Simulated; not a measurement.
We look at the energy of one form of C over another. The value is E(A) − E(B), in meV per atom.

A: C (I4₁/amd), 4 atoms in the cell; this is a structure built by hand that this text hasn't matched to a measured one, k-point mesh 14×14×14 on the run's own vectors.
```
C
1.0
    0.00000    -2.53555     0.00000
    2.53555     0.00000     0.00000
   -1.26778     1.26778     4.32284
C
4
Direct
  0.16384   0.66384   0.32768
  0.41384   0.41384   0.82768
  0.58616   0.58616   0.17232
  0.33616   0.83616   0.67232
```

B: C (graphite, P6₃/mmc), 4 atoms in the cell, k-point mesh 18×18×6 on the run's own vectors.
```
CELL_PARAMETERS angstrom
      2.46499     0.00000     0.00000
     -1.23250     2.13474     0.00000
      0.00000     0.00000     6.74191
ATOMIC_POSITIONS crystal
  C  0.00000 0.00000 0.25000
  C  0.00000 0.00000 0.75000
  C  0.33333 0.66667 0.25000
  C  0.66667 0.33333 0.75000
```

All numbers come from an electronic-structure code, plane waves with PAW, the program's default PAW set, cutoff 420 eV, 500 eV for r2SCAN. The structures are at rest with PBE+D3(BJ); other levels are single points on them. Neutral cells; Fermi-Dirac smearing of at most 0.05 eV in the solids, energies taken to zero width. The lattices are those relaxed with PBE+D3(BJ), so at other levels the solids can be strained, which adds to the spread. A dispersion term (D3(BJ), or D4 for r2SCAN) was computed beside these levels and is taken off wherever the name lacks it. No zero-point or thermal terms. No phonons were computed, so the higher form may be unstable once its symmetry is let go.

**Question.** Predict the value from r2SCAN.

**Answer.** 604 meV/atom for A less B, so C (graphite, P6₃/mmc) (B) lies lower.

**Question.** List the value at the remaining levels and say how far they part.

**Answer.** 
| Functional | value (meV/atom) | less r2SCAN |
|---|---|---|
| PBE+D3(BJ) | 531 | -73 |
| r2SCAN+D4 | 586 | -18 |

The levels span 73 meV/atom, from PBE+D3(BJ) (531) to r2SCAN (604).
